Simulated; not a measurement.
The reference is ZrO2 (space group P4_2/nmc, No. 137).

```xyz
6
Lattice="3.5844 0.0000 0.0000 0.0000 3.5844 0.0000 0.0000 0.0000 5.1771" Properties=species:S:1:pos:R:3 pbc="T T T"
Zr     0.0000     0.0000     0.0000
Zr     1.7922     1.7922     2.5886
O      0.0000     1.7922     1.0430
O      0.0000     1.7922     3.6316
O      1.7922     0.0000     1.5455
O      1.7922     0.0000     4.1341
```

The other end (x = 1) is HfO$_{2}$ (space group P4_2/nmc, No. 137): 10.96 Å³/atom, gap 4.57 eV; this end may not be an ambient phase.

The values are results of PBEsol, scalar-relativistic without spin-orbit coupling, not measurements.

Before the change:

The volume per atom is 11.09 Å³ and the band gap is 4.00 eV.

Perturbation: a fraction x = 0.5 of the Zr sites is given to Hf, ordered in a cell of 12 atoms (starting symmetry P2_1/m) and fully relaxed.

Starting cell:

```yaml
crystal:
  lattice:
    - [-3.57737, 0.00000, 0.00000]
    - [0.00000, -3.57737, -5.16691]
    - [0.00000, -3.57737, 5.16691]
  atoms:
    - { symbol: Hf, position: [0.00000, 0.00000, 0.00000] }
    - { symbol: Zr, position: [0.00000, 0.50000, 0.50000] }
    - { symbol: Zr, position: [0.50000, 0.50000, 0.00000] }
    - { symbol: Hf, position: [0.50000, 0.00000, 0.50000] }
    - { symbol: O, position: [0.00000, 0.64927, 0.85073] }
    - { symbol: O, position: [0.00000, 0.14927, 0.35073] }
    - { symbol: O, position: [0.00000, 0.39927, 0.10073] }
    - { symbol: O, position: [0.00000, 0.89927, 0.60073] }
    - { symbol: O, position: [0.50000, 0.85073, 0.14927] }
    - { symbol: O, position: [0.50000, 0.35073, 0.64927] }
    - { symbol: O, position: [0.50000, 0.60073, 0.39927] }
    - { symbol: O, position: [0.50000, 0.10073, 0.89927] }
```

### Question
Predict the new volume per atom.

### Answer
The volume per atom falls by 0.07 Å³ (11.09 Å³ → 11.02 Å³).

### Question
Predict the new band gap.

### Answer
The band gap increases by 0.218 eV (4.00 eV → 4.21 eV).

Each cell is one ordered arrangement of few atoms, which overstates ordering effects compared with a random alloy. Spin-orbit coupling, missing from the scalar runs, can matter with Hf. Whether these cells are dynamically stable was not tested. This is not the structure that ZrO2 has at room temperature and ambient pressure. This is not the structure that HfO2 has at room temperature and ambient pressure.
